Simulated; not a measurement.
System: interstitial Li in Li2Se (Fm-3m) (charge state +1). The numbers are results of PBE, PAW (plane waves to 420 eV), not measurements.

Cell of 96 host sites held at the relaxed PBE lattice; the Γ point alone; Fermi-Dirac width 0.01 eV, spin-restricted; finite-size errors left in. Static, classical nuclei. The charge state is imposed; whether it is stable for some Fermi level was not computed. Sites that were not tried may lie lower.

Barriers: single points on a 2×2×2 k-point mesh shifted by half a step at the bands' geometries.

The step: a concerted move, in which Li travels most. Atoms about the jump, Cartesian Å from the middle of the jump, before and after:

| atom | x0 | y0 | z0 | x1 | y1 | z1 |
|---|---|---|---|---|---|---|
| Li1 | -0.80 | -0.70 | 0.71 | 0.80 | 0.70 | -0.71 |
| Se2 | -2.23 | 0.74 | -0.73 | -2.12 | 0.71 | -0.71 |
| Se3 | 0.79 | 0.63 | 2.29 | 0.79 | 0.72 | 2.20 |
| Se4 | 0.79 | -2.29 | -0.62 | 0.79 | -2.19 | -0.71 |
| Li5 | -0.72 | 2.23 | 0.78 | -0.79 | 2.30 | 0.87 |
| Li6 | -0.72 | -0.77 | -2.22 | -0.79 | -0.86 | -2.29 |
| Li7 | 0.78 | -2.28 | 2.29 | -0.79 | -0.86 | 0.87 |
| Li8 | 2.37 | -0.70 | 0.71 | 2.38 | -0.86 | 0.88 |
| Li9 | -0.71 | 2.23 | -2.22 | -0.79 | 2.30 | -2.29 |
| Li10 | 2.30 | 2.23 | 0.78 | 2.37 | 2.30 | 0.87 |
| Li11 | 2.30 | -0.77 | -2.22 | 2.37 | -0.87 | -2.30 |
| Se12 | 0.79 | 3.72 | -0.70 | 0.79 | 3.63 | -0.71 |

Question: Give the saddle-point geometry and the barrier.

Answer: 
| atom | x | y | z |
|---|---|---|---|
| Li1 | 0.16 | 0.18 | -0.17 |
| Se2 | -2.18 | 0.77 | -0.77 |
| Se3 | 0.80 | 0.67 | 2.24 |
| Se4 | 0.80 | -2.24 | -0.66 |
| Li5 | -0.83 | 2.35 | 0.84 |
| Li6 | -0.82 | -0.83 | -2.34 |
| Li7 | 0.17 | -1.75 | 1.75 |
| Li8 | 2.56 | -0.78 | 0.79 |
| Li9 | -0.75 | 2.27 | -2.26 |
| Li10 | 2.34 | 2.26 | 0.79 |
| Li11 | 2.34 | -0.79 | -2.25 |
| Se12 | 0.77 | 3.68 | -0.69 |
It lies 0.44 eV above the start and 0.44 eV above the end. The saddle point's order was not checked, and it lies on a symmetry element of the cell, where a band can be held. Symmetry-equivalent saddle points exist between the same ends.
